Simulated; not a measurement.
## SiCl3 on the (111) surface of silicon (2x1 π-bonded chains, buckling started the other way; a constructed slab, bottom: 2 H on 2 bottom sites), one in a cell of 52 Å², started at the site 'top Si #2'

The numbers are results of PBE (plane waves to 420 eV, PAW), not measurements.

Slab: 40 atoms, 12.2 Å thick at the start with caps and adatoms under the adsorbate (thin: gaps and levels are the slab's own); k 3x3x1, smearing 0.01 eV, dipole-corrected; 20 atoms held, the rest relaxed; no symmetry held; spin-polarised, ending with about 1.0 μB a cell; orders that need a larger cell were not tried, no spin-orbit, no U, no dispersion correction. At the end it is bonded to Si. In PBE this state lies 0.04 eV over the lowest of the starts that converged ('over Si at depth 1.3 Å #2').

```
Quantity                                                                                                                                                           Value
--------------------------------------------------------------------------------------  --------------------------------------------------------------------------------
adsorption energy against SiCl4(g) − ½ Cl2(g)                                                                                                                    1.16 eV
change of the step from the bottom to the top vacuum level, against the clean slab                                                                               0.51 eV
energy released by relaxation                                                                                                                                    1.84 eV
height of the binding atom over the mean of the host atoms within 0.3 Å of the top one                                                                           2.338 Å
magnetic moment of the cell                                                                                                                                      1.00 μB
nearest host atoms of the binding atom                                                                                          Si at 2.36 Å, Si at 3.69 Å, Si at 3.69 Å
largest move of a host atom                                                                                                                                       0.64 Å
caution                                                                                 the clean host was not checked against rearrangement in a larger or rattled cell
note                                                                                                     in the relaxation the adsorbate left its starting site by 0.8 Å
cost                                                                                                                                      around 40 core-minutes (rough)
```

A negative adsorption energy means that the adsorbate is more stable on the surface than in its reference.
